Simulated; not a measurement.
Hypothetical CdI2 type NbH2: two layers a cell, second shifted by a/√3 one way, start P-3m1

Base system: NbH2 in the CdI2 type structure (space group P-3m1, No. 164; a = 2.853 Å, c = 4.830 Å; a hypothetical phase, not in the database extracts checked; layered, stacked along the Cartesian z axis).

One thing is altered: the layers are restacked (two layers a cell, second shifted by a/√3 one way, start P-3m1; a/√3 is a third of the long diagonal of a hexagonal layer's cell, and shifts in brackets are in units of the in-plane vectors) and relaxed.

All numbers come from r2SCAN+rVV10 (plane waves to 500 eV, PAW, no spin-orbit coupling). k-mesh 17×17×9 (Γ-centred); smearing 0.05 eV (Fermi–Dirac), for the changed cell.

The restacked layers do not survive the relaxation: they collapse into a three-dimensional structure with Nb–H bonds between the former layers (a grows from 2.853 to 3.226 Å, and c of the two-layer cell shrinks from 9.661 to 5.210 Å). The changes below are therefore those of a new structure, not of the stacking alone.

The density goes up by 2.08 g/cm³ to 6.71 g/cm³ and the shortest interatomic distance falls by 0.210 Å (Nb–H 2.006 Å → H–H 1.796 Å). The energy drops by 0.31 eV/atom (to 0.01 eV only: unlike meshes or grids) and the band gap remains zero.

Stability against distortions was not tested. All final runs are without spin polarisation. An odd electron count without spin: NbH2.

The program is a code for electronic structure.
